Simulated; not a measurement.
# A computed series for BaTiO3: point defects

Take a 15-atom supercell of BaTiO$_{3}$ in the cubic perovskite structure (space group Pm-3m, No. 221; a = 4.0195 Å) at its relaxed geometry as the base.

One neutral defect a cell, atoms relaxed at fixed cell.

Calculations: PBE/PAW, without spin-orbit coupling, earlier PAW set.

```json
[
 {"case": "perfect supercell", "pressure": "0.0 GPa", "largest displacement of a host atom from its site in the perfect cell": "–"},
 {"case": "O on a Ba site (antisite), symmetric start", "pressure": "-3.9 GPa", "largest displacement of a host atom from its site in the perfect cell": "0.10 Å"},
 {"case": "Ti on a O site (antisite), symmetric start", "pressure": "12.1 GPa", "largest displacement of a host atom from its site in the perfect cell": "0.24 Å"},
 {"case": "Ti interstitial (started 1.74 Å from the nearest host atom)", "pressure": "13.9 GPa", "largest displacement of a host atom from its site in the perfect cell": "0.47 Å"},
 {"case": "Ba vacancy", "pressure": "-1.3 GPa", "largest displacement of a host atom from its site in the perfect cell": "0.18 Å"},
 {"case": "Ti vacancy, symmetric start", "pressure": "7.7 GPa", "largest displacement of a host atom from its site in the perfect cell": "0.16 Å"}
]
```

Other magnetic orders, which the real material may have, were not ruled out. In so small a cell the defect repeats every few ångströms: this is an ordered compound, not a dilute defect. A case with no gap was solved on a k-mesh chosen for an insulator, which is coarse for it. Defects with a symmetric start kept the site's symmetry and may sit on a saddle; the others started slightly shaken. No Hubbard U is applied, and correlation can decide whether such a compound is a metal. Spin-polarised in the final run: O on a Ba site (antisite), Ti on a O site (antisite), Ti interstitial (started 1.74 Å from the nearest host atom), Ba vacancy and Ti vacancy; the other runs are not. Many cubic perovskites are stable only at high temperature; tilts and polar distortions were not tested in the perfect cell. The Ba vacancy, which started shaken, relaxed to a polar structure (space group Cm), so its displacements may include the host's own polar distortion; the cases with a symmetric start could not show one. This is not the structure that BaTiO3 has at room temperature and ambient pressure.
